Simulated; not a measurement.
```yaml
crystal:
  lattice:
    - [21.00000, 0.00000, 0.00000]
    - [0.00000, 20.00000, 0.00000]
    - [0.00000, 0.00000, 7.67130]
  atoms:
    - { symbol: Si, position: [0.32238, 0.50000, 0.67103] }
    - { symbol: C, position: [0.32339, 0.50000, 0.91600] }
    - { symbol: Si, position: [0.36481, 0.42300, 0.00270] }
    - { symbol: C, position: [0.36617, 0.42234, 0.24827] }
    - { symbol: Si, position: [0.36481, 0.57700, 0.00270] }
    - { symbol: C, position: [0.36617, 0.57766, 0.24827] }
    - { symbol: Si, position: [0.40684, 0.34486, 0.33406] }
    - { symbol: C, position: [0.40737, 0.34582, 0.57925] }
    - { symbol: Si, position: [0.40683, 0.50000, 0.33519] }
    - { symbol: C, position: [0.40666, 0.50000, 0.58407] }
    - { symbol: Si, position: [0.40684, 0.65514, 0.33406] }
    - { symbol: C, position: [0.40737, 0.65418, 0.57925] }
    - { symbol: Si, position: [0.44930, 0.42210, 0.66811] }
    - { symbol: C, position: [0.44942, 0.42230, 0.91667] }
    - { symbol: Si, position: [0.44930, 0.57790, 0.66811] }
    - { symbol: C, position: [0.44942, 0.57770, 0.91667] }
    - { symbol: Si, position: [0.49230, 0.34572, 0.00270] }
    - { symbol: C, position: [0.49107, 0.34662, 0.24826] }
    - { symbol: Si, position: [0.49214, 0.50000, 0.00139] }
    - { symbol: C, position: [0.49214, 0.50000, 0.25121] }
    - { symbol: Si, position: [0.49230, 0.65428, 0.00270] }
    - { symbol: C, position: [0.49107, 0.65338, 0.24826] }
    - { symbol: Si, position: [0.53479, 0.42243, 0.33519] }
    - { symbol: C, position: [0.53489, 0.42226, 0.58407] }
    - { symbol: Si, position: [0.53479, 0.57757, 0.33519] }
    - { symbol: C, position: [0.53489, 0.57774, 0.58407] }
    - { symbol: Si, position: [0.57702, 0.34564, 0.67104] }
    - { symbol: C, position: [0.57652, 0.34655, 0.91600] }
    - { symbol: Si, position: [0.57781, 0.50000, 0.66811] }
    - { symbol: C, position: [0.57759, 0.50000, 0.91667] }
    - { symbol: Si, position: [0.57702, 0.65436, 0.67104] }
    - { symbol: C, position: [0.57652, 0.65345, 0.91600] }
    - { symbol: Si, position: [0.61931, 0.42272, 0.00270] }
    - { symbol: C, position: [0.61918, 0.42428, 0.24827] }
    - { symbol: Si, position: [0.61931, 0.57728, 0.00270] }
    - { symbol: C, position: [0.61918, 0.57572, 0.24827] }
    - { symbol: Si, position: [0.66274, 0.50000, 0.33407] }
    - { symbol: C, position: [0.66169, 0.50000, 0.57925] }
    - { symbol: H, position: [0.28622, 0.55969, 0.60586] }
    - { symbol: H, position: [0.28622, 0.44031, 0.60586] }
    - { symbol: H, position: [0.27366, 0.50000, 0.96268] }
    - { symbol: H, position: [0.33006, 0.36189, 0.94014] }
    - { symbol: H, position: [0.31631, 0.42206, 0.29403] }
    - { symbol: H, position: [0.33006, 0.63811, 0.94014] }
    - { symbol: H, position: [0.31631, 0.57794, 0.29403] }
    - { symbol: H, position: [0.37312, 0.28353, 0.26878] }
    - { symbol: H, position: [0.35799, 0.34431, 0.62717] }
    - { symbol: H, position: [0.43081, 0.30017, 0.62717] }
    - { symbol: H, position: [0.37312, 0.71647, 0.26878] }
    - { symbol: H, position: [0.43081, 0.69983, 0.62717] }
    - { symbol: H, position: [0.35799, 0.65569, 0.62717] }
    - { symbol: H, position: [0.45928, 0.28355, 0.94014] }
    - { symbol: H, position: [0.51578, 0.30114, 0.29403] }
    - { symbol: H, position: [0.45928, 0.71645, 0.94014] }
    - { symbol: H, position: [0.51578, 0.69886, 0.29403] }
    - { symbol: H, position: [0.54588, 0.28290, 0.60587] }
    - { symbol: H, position: [0.64434, 0.34259, 0.60588] }
    - { symbol: H, position: [0.60138, 0.30133, 0.96269] }
    - { symbol: H, position: [0.54588, 0.71710, 0.60587] }
    - { symbol: H, position: [0.64434, 0.65741, 0.60588] }
    - { symbol: H, position: [0.60138, 0.69867, 0.96269] }
    - { symbol: H, position: [0.68710, 0.42166, 0.94016] }
    - { symbol: H, position: [0.64434, 0.37908, 0.29404] }
    - { symbol: H, position: [0.68710, 0.57834, 0.94016] }
    - { symbol: H, position: [0.64434, 0.62092, 0.29404] }
    - { symbol: H, position: [0.73020, 0.50000, 0.26880] }
    - { symbol: H, position: [0.68762, 0.54415, 0.62718] }
    - { symbol: H, position: [0.68762, 0.45585, 0.62718] }
```

These are PBE (plane waves to 420 eV, PAW) values and carry that method's errors. Mesh 1×1×4. No spin polarisation. One-dimensional cell, images about 11 Å apart. An idealised model, cut from the bulk lattice. Only distortions within the start's symmetry and period were free.

Q: Tabulate the two highest filled and two lowest empty levels along the axis, from the valence top.

A: 
```json
[
 {"k (2π/c)": "0.000", "v2 (eV)": "-0.36", "v1 (eV)": "0.00", "c1 (eV)": "3.28", "c2 (eV)": "3.54"},
 {"k (2π/c)": "0.042", "v2 (eV)": "-0.36", "v1 (eV)": "-0.01", "c1 (eV)": "3.29", "c2 (eV)": "3.55"},
 {"k (2π/c)": "0.083", "v2 (eV)": "-0.36", "v1 (eV)": "-0.04", "c1 (eV)": "3.32", "c2 (eV)": "3.56"},
 {"k (2π/c)": "0.125", "v2 (eV)": "-0.37", "v1 (eV)": "-0.09", "c1 (eV)": "3.37", "c2 (eV)": "3.59"},
 {"k (2π/c)": "0.167", "v2 (eV)": "-0.37", "v1 (eV)": "-0.17", "c1 (eV)": "3.44", "c2 (eV)": "3.63"},
 {"k (2π/c)": "0.208", "v2 (eV)": "-0.38", "v1 (eV)": "-0.26", "c1 (eV)": "3.53", "c2 (eV)": "3.69"},
 {"k (2π/c)": "0.250", "v2 (eV)": "-0.39", "v1 (eV)": "-0.37", "c1 (eV)": "3.63", "c2 (eV)": "3.75"},
 {"k (2π/c)": "0.292", "v2 (eV)": "-0.40", "v1 (eV)": "-0.40", "c1 (eV)": "3.73", "c2 (eV)": "3.83"},
 {"k (2π/c)": "0.333", "v2 (eV)": "-0.41", "v1 (eV)": "-0.41", "c1 (eV)": "3.85", "c2 (eV)": "3.92"},
 {"k (2π/c)": "0.375", "v2 (eV)": "-0.42", "v1 (eV)": "-0.42", "c1 (eV)": "3.97", "c2 (eV)": "4.02"},
 {"k (2π/c)": "0.417", "v2 (eV)": "-0.43", "v1 (eV)": "-0.43", "c1 (eV)": "4.08", "c2 (eV)": "4.13"},
 {"k (2π/c)": "0.458", "v2 (eV)": "-0.44", "v1 (eV)": "-0.44", "c1 (eV)": "4.19", "c2 (eV)": "4.23"},
 {"k (2π/c)": "0.500", "v2 (eV)": "-0.45", "v1 (eV)": "-0.45", "c1 (eV)": "4.25", "c2 (eV)": "4.28"}
]
```
